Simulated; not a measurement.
Take ZnO in the wurtzite structure (space group P6_3mc, No. 186; a = 3.235 Å, c = 5.211 Å) as the base.

Levels (PAW): r2SCAN (500 eV, spin-orbit coupling left out); HSE06 (420 eV, no SOC).

Its gap is 1.24 eV with r2SCAN and 2.53 eV with HSE06.

Perturbation: an isotropic linear strain of −2.94 %, atoms relaxed at fixed cell.

With r2SCAN the gap becomes 1.37 eV.

**Question.** If the HSE06 correction stayed the same, what would the HSE06 gap be, and what does the HSE06 run give?

**Answer.** A rigid correction of +1.29 eV gives 2.66 eV. The HSE06 run gives 2.72 eV, so the correction itself changes by +0.06 eV.

Single points use the geometry relaxed with r2SCAN. No phonon test of stability was made.
